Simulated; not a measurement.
# Ta_Mo in monolayer 1H MoS2

The numbers are results of PBE, PAW (plane waves to 420 eV), not measurements. Cell and caveats: 48-site cell; 3×3×1 Γ-centred k-points; start: the Mo site; no spin–orbit coupling; energies good to tenths of an eV.

Neighbours after relaxation, in Å: of the Ta atom: S 2.45, S 2.45, S 2.45, S 2.45, S 2.45, S 2.45.

Formation energies E_f are those of the neutral cell. Chemical conditions: Mo-rich (Δμ(Mo) = 0.00 eV, Δμ(Ta) = -0.52 eV, bounded by TaS2 (R3m); only phases computed here count, gases as isolated molecules at 0 K); S-rich (Δμ(Mo) = -2.70 eV, Δμ(Ta) = -3.31 eV, bounded by TaS3 (P2_1/m); only phases computed here count, gases as isolated molecules at 0 K). Reference phases: Mo: bcc Mo, Ta: bcc Ta.

```
charge  moment (μB)  point group  largest move off a lattice site (Å)  E_f, Mo-rich (eV)  E_f, S-rich (eV)
------  -----------  -----------  -----------------------------------  -----------------  ----------------
0               1.0          D3h                                 0.04               0.28              0.38
```

Point groups are those of the whole cell at tolerances of 0.03 and 0.1 Å ("near" where only the looser one holds); none is given for unsettled states.

The moment isn't a local spin on Ta: no site holds more than about 0.06 μB. It belongs to a hole spread over the cell, so it may depend on cell size and k-mesh. Only a start at 1 μB was run, with no non-magnetic one to compare.

All states together cost around 110 core-minutes (rough).
